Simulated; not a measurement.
Start of a relaxation of Ga(As,Sb) alloy cell Ga4As3Sb (zinc blende start), prepared with a machine-learned potential:

```
CELL_PARAMETERS angstrom
     -5.86971     5.86975     5.86910
      5.86964    -5.86982     5.86911
      5.86933     5.86944    -5.86918
ATOMIC_POSITIONS crystal
  Ga 0.00377 0.25107 0.74890
  Ga 0.99835 0.49764 0.49857
  Ga 0.98718 0.73647 0.24844
  Ga 0.23802 0.98979 0.75134
  Ga 0.99868 0.00963 0.99867
  Ga 0.23598 0.24982 0.48862
  Ga 0.25182 0.50401 0.25202
  Ga 0.50175 0.76299 0.74900
  Ga 0.26143 0.75014 0.00181
  Ga 0.51116 0.99782 0.49866
  Ga 0.50063 0.24985 0.26125
  Ga 0.75106 0.48900 0.73854
  Ga 0.49894 0.51007 0.01139
  Ga 0.74899 0.74840 0.50171
  Ga 0.75202 0.00192 0.24991
  Ga 0.76127 0.25104 0.00073
  As 0.24374 0.49739 0.00083
  As 0.24659 0.74262 0.74647
  Sb 0.25146 0.99812 0.49882
  Sb 0.50334 0.24982 0.00531
  As 0.24967 0.25431 0.24616
  Sb 0.49927 0.50434 0.74910
  As 0.50092 0.74815 0.49697
  As 0.75089 0.00203 0.00345
  As 0.50497 0.00018 0.25065
  As 0.75474 0.24578 0.74967
  As 0.75304 0.50226 0.49632
  Sb 0.00348 0.75250 0.99945
  As 0.74973 0.75787 0.25841
  As 0.99182 0.99999 0.74643
  As 0.99189 0.24970 0.49906
  As 0.00340 0.49530 0.25335
```

The numbers are results of PBE (plane waves to 420 eV, PAW), not measurements. Scalar-relativistic, without spin–orbit coupling. Its k-point mesh 3×3×3, Fermi–Dirac width 0.01 eV.

Held fixed: nothing of the cell; free forces relaxed under 0.03 eV/Å.

Problem. What does it relax into, and how much energy is released?

Solution. The energy falls by 0.081 eV, and the end has space group P1.

```
CELL_PARAMETERS angstrom
     -5.86944     5.86747     5.86586
      5.86893    -5.86903     5.86690
      5.86302     5.86260    -5.86741
ATOMIC_POSITIONS crystal
  Ga 0.00431 0.25070 0.74883
  Ga 0.99866 0.49747 0.49871
  Ga 0.98427 0.73359 0.24738
  Ga 0.23606 0.98802 0.75152
  Ga 0.99864 0.01076 0.99905
  Ga 0.23386 0.24924 0.48664
  Ga 0.25189 0.50427 0.25204
  Ga 0.50211 0.76505 0.74909
  Ga 0.26312 0.75114 0.00229
  Ga 0.51193 0.99757 0.49858
  Ga 0.49993 0.24890 0.26235
  Ga 0.75087 0.48651 0.73712
  Ga 0.49878 0.51135 0.01255
  Ga 0.74848 0.74902 0.50244
  Ga 0.75200 0.00269 0.25044
  Ga 0.76181 0.25089 0.99992
  As 0.24860 0.50094 0.00223
  As 0.24868 0.74649 0.74855
  Sb 0.24821 0.99664 0.49807
  Sb 0.50153 0.24994 0.00426
  As 0.24831 0.25424 0.24817
  Sb 0.49898 0.50343 0.74846
  As 0.50198 0.75043 0.49864
  As 0.75202 0.00433 0.00162
  As 0.50607 0.00044 0.25202
  As 0.75664 0.24586 0.74771
  As 0.75153 0.49935 0.49788
  Sb 0.00169 0.75041 0.99897
  As 0.74808 0.75391 0.25622
  As 0.99455 0.99997 0.74846
  As 0.99472 0.25021 0.49803
  As 0.00171 0.49625 0.25174
```
